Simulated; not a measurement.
**Effect of tensor shear ε_xy = −1.73 % on SrVO3**

The reference is SrVO3 in the cubic perovskite structure (space group Pm-3m, No. 221; a = 3.858 Å). Axes: x, y, z lie along the cube axes.

It is then changed as follows: a pure shear with ε_xy = ε_yx = -0.0173; the atoms relax in the strained cell.

Method: PBE (plane waves to 420 eV, PAW, no SOC), earlier PAW set. Settings: 12×12×12 k-points, 0.05 eV Fermi–Dirac smearing.

| quantity | base | changed | shift |
|---|---|---|---|
| volume per atom | 11.49 Å³ | 11.48 Å³ | -0.003 Å³ |
| space group | Pm-3m (No. 221) | Cmmm (No. 65) | – |
| energy relative to the base (free energy F) | 0 meV/atom | +5.0 meV/atom | +5.0 meV/atom |
| pressure (mean of the normal stresses, compression positive) | 0.0 GPa | 0.1 GPa | +0.1 GPa |
| band gap | zero | zero | – |
| stress (xx, yy, zz, yz, xz, xy; compression positive) (rough) | – | (0.1, 0.1, 0.0, 0.0, 0.0, 4.0) GPa | – |

Final structure:

```
CELL_PARAMETERS angstrom
      3.85813    -0.06675     0.00000
     -0.06675     3.85813     0.00000
      0.00000     0.00000     3.85813
ATOMIC_POSITIONS crystal
  Sr 0.00000 0.00000 0.00000
  V  0.50000 0.50000 0.50000
  O  0.00000 0.50000 0.50000
  O  0.50000 0.50000 0.00000
  O  0.50000 0.00000 0.50000
```

Cost of the whole job for the changed cell (relaxation, final SCF and bands): roughly 100 core-seconds.

Without a gap, meshes like the base's 12×12×12 leave anisotropic stresses uncertain by several tenths of a GPa, and small strain energies with them. Stability against distortions was not tested. Starting moments died away, wholly or in part, for the base; another magnetic solution may exist. No Hubbard U is applied, and correlation can decide whether such a compound is a metal. The final runs are not spin-polarised. An odd electron count without spin: SrVO3.

The program is a first-principles code.
